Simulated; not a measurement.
A geometry from early in the relaxation of the (101) (indexed on the two-atom tetragonal cell) surface of TiAl in its 1x1 cell (cut with top plane Al + Ti, bottom plane Al + Ti), outermost plane spacing 2.32 Å in the ideal cut.

Host crystal: TiAl, a metal or without a clear band gap (PBE).

```yaml
crystal:
  lattice:
    - [2.82550, 0.00000, 0.00000]
    - [0.00000, 4.95231, 0.00000]
    - [0.00000, 0.00000, 42.00000]
  atoms:
    - { symbol: Al, position: [0.00000, 0.67448, 0.19613] }
    - { symbol: Ti, position: [0.50000, 0.17448, 0.19613] }
    - { symbol: Al, position: [0.00000, 0.34896, 0.25138] }
    - { symbol: Ti, position: [0.50000, 0.84897, 0.25138] }
    - { symbol: Al, position: [0.00000, 0.02345, 0.30663] }
    - { symbol: Ti, position: [0.50000, 0.52345, 0.30663] }
    - { symbol: Al, position: [0.00000, 0.69793, 0.36188] }
    - { symbol: Ti, position: [0.50000, 0.19793, 0.36188] }
    - { symbol: Al, position: [0.00000, 0.37241, 0.41713] }
    - { symbol: Ti, position: [0.50000, 0.87241, 0.41713] }
    - { symbol: Al, position: [0.00000, 0.04690, 0.47237] }
    - { symbol: Ti, position: [0.50000, 0.54689, 0.47237] }
    - { symbol: Al, position: [0.00000, 0.72138, 0.52763] }
    - { symbol: Ti, position: [0.50000, 0.22138, 0.52763] }
    - { symbol: Al, position: [0.00000, 0.39586, 0.58287] }
    - { symbol: Ti, position: [0.50000, 0.89586, 0.58287] }
    - { symbol: Al, position: [0.00000, 0.07034, 0.63812] }
    - { symbol: Ti, position: [0.50000, 0.57034, 0.63812] }
    - { symbol: Al, position: [0.00000, 0.74483, 0.69337] }
    - { symbol: Ti, position: [0.50000, 0.24483, 0.69337] }
    - { symbol: Al, position: [0.00000, 0.41931, 0.74862] }
    - { symbol: Ti, position: [0.50000, 0.91931, 0.74862] }
    - { symbol: Al, position: [0.00000, 0.09379, 0.80387] }
    - { symbol: Ti, position: [0.50000, 0.59379, 0.80387] }
```

Set-up: 24 atoms, Al12Ti12, 25.5 Å thick at the start; mesh 13x8x1; 0.1 eV smearing; dipole correction on; one frame; symmetry of the start imposed; no spin, no spin-orbit, no U.

Q: Which of the free atoms feel forces over three tenths of the largest in PBE, and what are they?

A: 

```json
[
 {"atom": "Ti2", "Fx (eV/Å)": "0.00", "Fy": "0.02", "Fz": "0.40"},
 {"atom": "Ti24", "Fx (eV/Å)": "0.00", "Fy": "-0.02", "Fz": "-0.40"},
 {"atom": "Al1", "Fx (eV/Å)": "0.00", "Fy": "-0.11", "Fz": "-0.26"},
 {"atom": "Al23", "Fx (eV/Å)": "0.00", "Fy": "0.11", "Fz": "0.26"},
 {"atom": "Al3", "Fx (eV/Å)": "0.00", "Fy": "-0.02", "Fz": "-0.18"},
 {"atom": "Al21", "Fx (eV/Å)": "0.00", "Fy": "0.02", "Fz": "0.18"},
 {"atom": "Ti4", "Fx (eV/Å)": "0.00", "Fy": "0.11", "Fz": "0.05"},
 {"atom": "Ti22", "Fx (eV/Å)": "0.00", "Fy": "-0.11", "Fz": "-0.05"}
]
```
